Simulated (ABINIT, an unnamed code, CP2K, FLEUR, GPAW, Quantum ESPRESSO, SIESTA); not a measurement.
## One structure in several programs: PbO2 (P4_2/mnm, 6 atoms in the cell)

Self-consistent single point.

```
PbO2
1.0
    5.06289     0.00000     0.00000
    0.00000     5.06289     0.00000
    0.00000     0.00000     3.45536
Pb O
2 4
Cartesian
  0.00000   0.00000   0.00000
  2.53145   2.53145   1.72768
  1.55648   1.55648   0.00000
  3.50641   3.50641   0.00000
  0.97496   4.08793   1.72768
  4.08793   0.97496   1.72768
```

All programs got the same cell, k-point mesh and kind of occupations (in the unnamed code's words: kpoints.mp_grid.grid = 5 5 7; scf.occupations.method = gaussian; scf.occupations.width = 0.0147 Ry); potentials, basis and cutoffs are each program's usual ones.

```
code                                                                                                                                model  pressure (GPa)  largest force (eV/Å)  k-points           cutoff
----------------  -----------------------------------------------------------------------------------------------------------------------  --------------  --------------------  --------  ---------------
unnamed                                                                                                            PBE, default PAW files           -0.34                 0.048        24          30.9 Ry
CP2K                                                              PBE, GPW, DZVP-MOLOPT-PBE-GTH basis, GTH-PBE potentials (POTENTIAL_UZH)            3.46                 0.041        88      grid 450 Ry
SIESTA            GGA PBE, numerical atomic orbitals DZP, PseudoDojo PBE standard norm-conserving potentials (rewritten from UPF to PSML)            4.64                 0.078        88      grid 350 Ry
FLEUR                                                                        PBE, all-electron FLAPW (FLEUR), scalar-relativistic valence               –                 0.080        24  Kmax 4.3 1/bohr
Quantum ESPRESSO                                                                           PBE, GBRV 1.5 ultrasoft (PBE) pseudopotentials           -0.19                 0.050        24            40 Ry
GPAW                                                                                         PBE, GPAW PAW datasets PBE (gpaw-data 1.0.1)               –                 0.066        24           950 eV
ABINIT                                                           PBE, norm-conserving pseudopotentials (PseudoDojo nc-sr-05 PBE standard)           -0.12                 0.053        24            42 Ha
```

A dash marks a value that a program does not give, or that is left out as unsure.

No clean gap comes from CP2K, SIESTA, Quantum ESPRESSO, GPAW and ABINIT: levels at the Fermi energy touch, overlap or are partly filled at this smearing.

The spread over the programs that give each value: pressure within 4.98 GPa; largest force within 0.039 eV/Å.

The starting cell comes from a database of computed structures (which also holds hypothetical and non-ambient phases and stackings), without a prior relaxation at this level. Its lattice was rescaled by a random factor within 2.5 % of one. On the unnamed code's run: Spin-orbit coupling is off. A gap is left out here, as mesh or smearing make it unsure.

Task: Why do the programs differ, and what cannot be compared?

Result: Differences of this kind can come from the potentials, where these differ, and from what each basis and cutoff leave unconverged. The valence holds different numbers of electrons (unnamed code 52, CP2K 32, SIESTA 52, FLEUR 52, Quantum ESPRESSO 52, GPAW 52, ABINIT 52). The zero of total energies and Fermi levels follows the potentials and each program's conventions, so they are not compared here. CP2K and SIESTA use small atom-centred bases, whose incompleteness enters pressures, forces and empty levels differently from a plane-wave cutoff. FLEUR treats all electrons, but the usual bases taken here (sphere radii, linearisation, local orbitals, empty states) were not tested for convergence, so the values are no reference for the others. The unnamed code's pressure is given at a fixed set of plane waves, as the other plane-wave codes print theirs; with its correction for the finite basis it is 0.22 GPa (the shift of 0.55 GPa shows how far the cutoff is from converged). The unnamed code's smearing width was typed in Ry to four decimals, so it matches the others to a few per cent. The pressure of GPAW is left out: its cutoff lies under the one at which its stress was checked. The programs reduce the same mesh by symmetry to different extents, which changes the work and not the result. In the pressure, CP2K (by 3.65) and SIESTA (by 4.83) lie more than 1 GPa from the median of the plane-wave programs. In the force vectors, CP2K (by 0.092) lies more than 0.08 eV/Å from the median of the plane-wave programs.

Left out of this page: Elk (not drawn, or without a comparable value).

Keys are those of the unnamed code.
